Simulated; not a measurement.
Au on the 1x1 (100) surface of rock-salt TiC (cut with top plane C + Ti), one in a 2x2 cell, energies for each (37.6 Å²). Energies are against an atom of fcc Au, without zero-point or thermal terms; each row is named by its start.

Host crystal: rock-salt TiC, a metal or without a clear band gap (PBE).

Computed with PBE (plane waves to 420 eV, PAW).

Slab: 33 atoms, 6.6 Å thick at the start under the adsorbate (thin: gaps and levels are the slab's own); k 5x5x1, smearing 0.1 eV, dipole-corrected; 16 atoms held, the rest relaxed; each run with such symmetry as its start has; no spin, no spin-orbit, no U, no dispersion correction.

A negative adsorption energy means that the adsorbate is more stable on the surface than in its reference. Starts that drift may end in the same place. Heights count from the host atoms within 0.3 Å of the top one. "Bonded to" is only a count by distance against the atoms' sizes, not an analysis of the bonding: in the hollow it leaves out C, though C is the nearest host atom.

```tsv
starting site	E_ads (eV)	height (Å)	nearest host atom (Å)	bonded to	Δ work function (eV)	lateral drift (Å)
top C	1.08	2.13	C 2.05	C + 4 Ti	-0.45	0.0
top Ti	1.95	2.58	Ti 2.57	Ti	0.83	0.0
hollow C-C-Ti-Ti	1.42	2.12	C 2.57	2 Ti	-0.08	0.0
bridge C-Ti (span 2.2 Å)	1.08	2.13	C 2.05	C + 4 Ti	-0.45	1.1
```
